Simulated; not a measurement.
# What x(Y) = 0.667, 6 atoms, I4/mmm does to ZrN

The parent structure is ZrN in the rock salt structure (space group Fm-3m, No. 225; a = 4.586 Å).

The other end (x = 1) is YN in the rock salt structure (space group Fm-3m, No. 225): 14.67 Å³/atom, gap 0.58 eV.

The change: Y replaces 66.7 % of the Zr, ordered in a cell of 6 atoms (starting symmetry I4/mmm) and fully relaxed.

All numbers come from r2SCAN, spin-orbit coupling left out. Settings: 19×19×19 k-points, 0.05 eV Fermi–Dirac smearing, for the changed cell.

| quantity | base | changed | shift |
|---|---|---|---|
| volume per atom | 12.06 Å³ | 13.65 Å³ | +1.596 Å³ |
| density | 7.25 g/cm³ | 6.30 g/cm³ | -0.941 g/cm³ |
| shortest interatomic distance | 2.293 Å | 2.277 Å | -0.016 Å |
| band gap | zero | zero | – |
| mixing energy (to 0.01 eV only: unlike meshes or grids) | – | +0.01 eV/atom | – |
| mean first-shell distances | – | Zr–N 2.355 Å (end compound 2.293 Å), Y–N 2.409 Å (end compound 2.448 Å) | – |

Final structure:

```xyz
6
Lattice="-1.6922 1.6922 7.1521 1.6922 -1.6922 7.1521 1.6922 1.6922 -7.1521" Properties=species:S:1:pos:R:3 pbc="T T T"
N      0.0000     0.0000     9.4295
N      0.0000     0.0000     0.0000
N      0.0000     0.0000     4.8747
Zr     0.0000     0.0000     7.1521
Y      0.0000     0.0000    11.9474
Y      0.0000     0.0000     2.3568
```

These are small ordered cells, not random alloys; other orderings at the same x differ. Whether these cells are dynamically stable was not tested. The final runs are not spin-polarised. An odd electron count without spin: Y2ZrN3 and ZrN.
